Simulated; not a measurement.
Consider a periodic stack without vacuum, hcp Ru (1 0 0) on Si0.5Ge0.5, ordered in pairs of (001) planes (0 0 1), Ga on 1 of 3 substrate sites at each interface (film strained to the substrate, started from cuts of the bulks and a machine-learned relaxation; slabs Ga2Ge16Si12 and Ru32, which can lie off the formulas): substrate slab Ga2Ge16Si12, film Ru32, surface cells [[0, -1], [3, 1]] and [[2, 0], [1, 2]], film strained by -2.1 and +2.9 %, outermost planes Ge/Ge and Ru/Ru as cut, which need not be the usual terminations and can put a slab off its formula. Its start:

```xyz
62
Lattice="5.6011 0.0000 -0.0521 2.8121 8.4016 -0.0730 2.2763 1.9431 22.1279" Properties=species:S:1:pos:R:3 pbc="T T T"
Ga     9.7452     8.2061     0.1262
Ge     4.1467     3.6168     0.0247
Ge     7.0489     7.1813    -0.2466
Ge     3.5356     1.0207     1.6405
Ge     6.4330     3.0811     1.2691
Ge     3.9468     5.9975     1.7863
Ge     7.8531     7.7168     5.6136
Ge     2.3022     2.1749     5.7179
Ge     5.0379     5.0469     5.6100
Ge     3.6605     0.7044     7.2146
Ge     6.4580     3.6073     7.0763
Ge     3.7411     6.4578     7.1986
Ge     7.9164     7.7305    12.1312
Ge     2.8013     1.7515    10.8022
Ge     4.6286     5.4105    10.6847
Ga     5.0767     3.4593    12.4217
Ge     7.8612     3.6262    12.6031
Ge     5.1214     7.7490    12.6170
Si     5.0308     7.8611     2.9141
Si     5.0528     2.2275     3.0679
Si     2.0743     4.8613     2.8195
Si     0.8142     0.7678     4.3803
Si     3.5731     3.6459     4.2390
Si     6.4428     6.4009     4.1232
Si     5.1260     7.7904     8.7699
Si     5.1806     2.0997     8.4933
Si     2.2212     5.0598     8.5068
Si     0.7045     0.6794    10.1284
Si     3.6825     3.5566     9.5295
Si     6.7199     6.4746    10.0445
Ru     6.4110     3.6358    14.5948
Ru     3.6602     3.5311    14.6977
Ru     9.1794     7.8753    14.4643
Ru     6.4868     7.6805    14.6702
Ru     6.4795     5.6784    12.4110
Ru     3.6550     5.6784    12.8928
Ru     9.3811     9.8384    12.3592
Ru     6.6312     9.7371    12.9002
Ru     5.0677     3.6320    17.0564
Ru     7.8436     3.5391    16.9521
Ru     7.9659     7.8027    16.9215
Ru     5.0557     7.7907    16.9948
Ru     5.0094     5.7130    15.3411
Ru     7.8905     5.6514    15.2984
Ru     7.9316     9.9273    15.3191
Ru     5.0525     9.8441    15.2779
Ru     3.6341     3.6143    19.3333
Ru     6.5129     3.6774    19.3712
Ru     6.6641     7.7737    19.1825
Ru     9.2638     7.7943    19.3773
Ru     3.6267     5.6934    17.7603
Ru     6.5078     5.6829    17.6426
Ru     6.5042     9.8904    17.5955
Ru     9.2895     9.9091    17.6900
Ru     7.2984     3.2376    21.8621
Ru     4.5442     3.9824    21.8472
Ru     4.3311     6.8783    22.4775
Ru     7.1834     7.8417    21.7189
Ru     8.1074     5.6294    20.3360
Ru     5.2087     5.8494    19.9734
Ru     5.2073     9.7705    19.9979
Ru     7.9495    10.0604    20.0723
```

The start was prepared with a machine-learned potential, and the result is one local minimum, with the in-plane cell held and forces under 0.04 eV/Å; the film can end far from its bulk form.

Method: PBE (plane waves to 420 eV, PAW). Spin–orbit coupling is left out; the runs are not spin-polarised; PBE gaps are too small against experiment. Its k-point mesh 5×3×1, Fermi–Dirac width 0.05 eV.

Q: Predict the relaxed interface.

A: 
| Property | Value |
|---|---|
| interface area | 47.1 Å² |
| period | 21.92 Å |
| heights between the nearest atoms of the two slabs at the two interfaces | -0.26 and -0.23 Å |
| Ge–Ru contacts across the interfaces within 1.22 times the sum of covalent radii | 44, mean 2.54 Å |
| Ga–Ru contacts across the interfaces within 1.22 times the sum of covalent radii | 12, mean 2.65 Å |
| Ru–Si contacts across the interfaces within 1.22 times the sum of covalent radii | 4, mean 2.50 Å |
